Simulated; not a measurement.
Ionisation potential of faces of diamond in PBE and in r2SCAN, in the program (plane waves, PAW). Symmetric slabs relaxed with PBE from ideal cuts in 1x1 cells (the lowest computed cut and spin start of each face; real faces may reconstruct in larger cells); r2SCAN values are single points on them, with the bulk at the same level. No spin-orbit coupling, no U.

```
face                       PBE (eV)  r2SCAN (eV)
-------------------------  --------  -----------
(100)                          7.78         8.03
(110)                          6.23         6.39
(111)                          6.81         7.02
(210)                          6.28         6.43
(211)                          6.74         6.91
(221) (4 C–C bonds broke)      5.96         6.11
(310)                          6.93         7.11
(311)                          6.30         6.46
(320)                          6.20            ?
```

Problem. Fit a straight line y = a·x + b by least squares to the 8 complete rows (x: PBE (eV); y: r2SCAN (eV)).

Solution. the means are x̄ = 6.6288 and ȳ = 6.8075; Σ(x − x̄)² = 2.2973 and Σ(x − x̄)(y − ȳ) = 2.4273, so a = 1.057 and b = ȳ − a·x̄ = -0.196. The largest residual is 0.021.

Problem. What does the line predict for the withheld row, (320), and what did the calculation give?

Solution. the line gives 6.35; the calculation gave 6.36, a miss of 0.01, of the size of the fitted rows' scatter and rounding.

The program is a first-principles code.
